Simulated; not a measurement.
## ZnSe: electrons 5.0×10^21 cm⁻³

Start from ZnSe in the zinc blende structure (space group F-43m, No. 216; a = 5.665 Å).

Modification: electron doping at 5.0×10^21 cm⁻³ (0.227 per cell), with a uniform compensating background at fixed cell and a 300 K Fermi–Dirac width.

Calculations: r2SCAN, PAW, 500 eV (no spin-orbit coupling). Γ-centred 23×23×23 mesh, Fermi–Dirac width 0.0259 eV.

| quantity | base | changed | shift |
|---|---|---|---|
| gap between the host's bands | 1.87 eV | 1.78 eV | -0.09 eV |
| gap character | direct at Γ | direct at Γ | – |
| valley order (the lowest conduction-band minima on the path, energy above the VBM, named in the base's zone) | Γ 1.87 eV; L along ⟨111⟩ 3.05 eV; X along ⟨100⟩ 3.34 eV | Γ 1.78 eV; L along ⟨111⟩ 2.97 eV; X along ⟨100⟩ 3.21 eV | – |
| Fermi level relative to the doped band's edge (positive inside the band; to 0.05 eV) | – | +1.70 eV | – |

Charged cell with a jellium background: band edges are those of the host's band count, and energies are not comparable with the neutral cell. Each relaxation kept the symmetry of its starting cell; stability was not tested.
